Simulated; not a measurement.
An input for Ru-slab alone, frozen as in the stack:

Input:
```yaml
crystal:
  lattice:
    - [5.410226417, -0.000000029, 0.0]
    - [-2.705113184, 4.685393532, 0.0]
    - [0.0, 0.0, 33.76]
  atoms:
    - { symbol: Ru, position: [0.0, 0.0, 0.542417897] }
    - { symbol: Ru, position: [0.000204729, 0.517264677, 0.540702568] }
    - { symbol: Ru, position: [0.517059948, -0.000204729, 0.540702568] }
    - { symbol: Ru, position: [0.482735323, 0.482940052, 0.540702568] }
    - { symbol: Ru, position: [0.833165374, 0.168320967, 0.603517874] }
    - { symbol: Ru, position: [0.831679033, 0.664844407, 0.603517874] }
    - { symbol: Ru, position: [0.335155593, 0.166834626, 0.603517874] }
    - { symbol: Ru, position: [0.333333333, 0.666666667, 0.603613419] }
    - { symbol: Ru, position: [0.0, 0.0, 0.666675367] }
    - { symbol: Ru, position: [0.0, 0.5, 0.666549864] }
    - { symbol: Ru, position: [0.5, 0.0, 0.666549864] }
    - { symbol: Ru, position: [0.5, 0.5, 0.666549864] }
    - { symbol: Ru, position: [0.833333333, 0.166666667, 0.727626208] }
    - { symbol: Ru, position: [0.833333333, 0.666666667, 0.727626208] }
    - { symbol: Ru, position: [0.333333333, 0.166666667, 0.727626208] }
    - { symbol: Ru, position: [0.333333333, 0.666666667, 0.727840715] }
  symmetry: { detect: true }
basis:
  ecutwfc: 420
  ecutrho_ratio: 4
  xc_grid: 2
kpoints:
  mp_grid: { grid: [7, 7, 1] }
hamiltonian:
  xc: pbe
  dispersion: d3bj
  pseudopotentials: { kind: paw }
scf:
  n_extra_bands: 36
  occupations: { method: fermi_dirac, width: 0.05 }
output:
  forces: true
  eigenvalues: true
efield:
  axis: 3
  dipole_correction: true
```

These are PBE+D3(BJ) (plane waves to 420 eV, PAW) values and carry that method's errors. Scalar-relativistic, without spin–orbit coupling; the runs are not spin-polarised. Its k-point mesh 7×7×1, Fermi–Dirac width 0.05 eV. A dipole correction is on.

### Question
Write the closing report of this run, without the band table and long remarks, to eight decimals at most.

### Answer
```
SCF converged after 9 iterations
Free energy (F): -94057.939562 eV
Harris-Foulkes:  -94057.939562 eV  (|F-HF|=5.63e-8)
Internal energy: -94057.778074 eV  (E = F + TS)
E sigma→0 (E₀):  -94057.858818 eV
Entropy (-TS):   -0.161488 eV (-10.093 meV/atom)
Fermi energy:    2.247080 eV
Dipole field:    D = 0.000823 V/Å  (p = 0.003893 e·Å, saw-weighted, corrected)
Work function:   Φ+ = 5.0432 eV   Φ− = 5.0710 eV
Levels:          The Fermi level and band energies are counted from a zero that moves with the ramp; work functions are not
--- Per-component energies (eV) ---
  E_band       = -6262.718880
  E_kinetic    = 8219.449990
  E_local      = -771917.430599  (includes V_loc(G=0)·N_el)
  E_nonlocal   = 5497.270981
  E_hartree    = 379651.707763
  E_xc         = -3038.777303
  E_vxc        = -3813.624838  (∫ρ·V_xc dr)
  E_paw        = -55374.796393  (= ΣΔE_a)
  E_vpaw       = -3551.797186  (= ΣTr[D̂ρ^β])
  E_aug_tail   = -0.003009  (compensation charges beyond the density's cutoff)
  E_efield     = 0.000002  (sawtooth field / dipole correction)
  E_vefield    = -0.003283  (∫n·V_field dr)
  E_ewald      = 342912.165164
  E_disp       = -7.364668  (pairwise vdW)
  E_smearing   = -0.161488  (= −TS)
  E_closure    = 0.000000  (closes the sum)
  Σ components = -94057.939562   (vs F -94057.939562, Δ=0.00e0)
--- Forces (eV/Å), atoms counted from 1 ---
  atom   1  Ru     0.00000000     0.00000000    -0.09935993
  atom   2  Ru     0.22459842    -0.38112394     0.44959105
  atom   3  Ru    -0.44236223    -0.00394596     0.44959105
  atom   4  Ru     0.21776381     0.38506991     0.44959105
  atom   5  Ru     0.06188229     0.12602626    -0.35039719
  atom   6  Ru    -0.14008309    -0.00942149    -0.35039719
  atom   7  Ru     0.07820080    -0.11660477    -0.35039719
  atom   8  Ru     0.00000000     0.00000000    -0.52471000
  atom   9  Ru     0.00000000     0.00000000    -0.06002903
  atom  10  Ru     0.04400449     0.01331404     0.06306405
  atom  11  Ru    -0.01047195    -0.04476603     0.06306405
  atom  12  Ru    -0.03353254     0.03145199     0.06306405
  atom  13  Ru     0.01495209     0.03390454     0.07117948
  atom  14  Ru    -0.03683824    -0.00400338     0.07117948
  atom  15  Ru     0.02188615    -0.02990116     0.07117948
  atom  16  Ru    0.00000000     0.00000000    -0.01616469
  max |Σ_I F_I| component: 4.85e-5 eV/Å
```

Cost: about 70 core-seconds (a rough figure).
